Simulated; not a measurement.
Start from BaO in the rock salt structure (space group Fm-3m, No. 225; a = 5.490 Å). Axes: x, y, z lie along the cube axes.

The values are results of PBEsol, PAW, 420 eV (no spin-orbit coupling), not measurements.

Free-standing slabs (2 atom(s) a layer) normal to the z axis with 15 Å of vacuum; in-plane cell held at bulk.

One change was made to it. Results:

The shortest interatomic distance drops by 0.137 Å (2.745 Å → 2.608 Å); the gap character comes out as indirect, M → Γ; the band gap increases by 0.27 eV to 2.11 eV; the smallest direct gap grows by 0.41 eV (1.84 eV → 2.25 eV).

Task: Which of these changes matches the shifts?
(A) 3 layers
(B) 1 layer
(C) 7 layers

Result: A, 3 layers. For comparison, the band gap in the other runs: 1 layer gives 1.52 eV; 7 layers gives 1.96 eV.

No phonon test of stability was made. k-point labels follow each cell's own Brillouin zone.
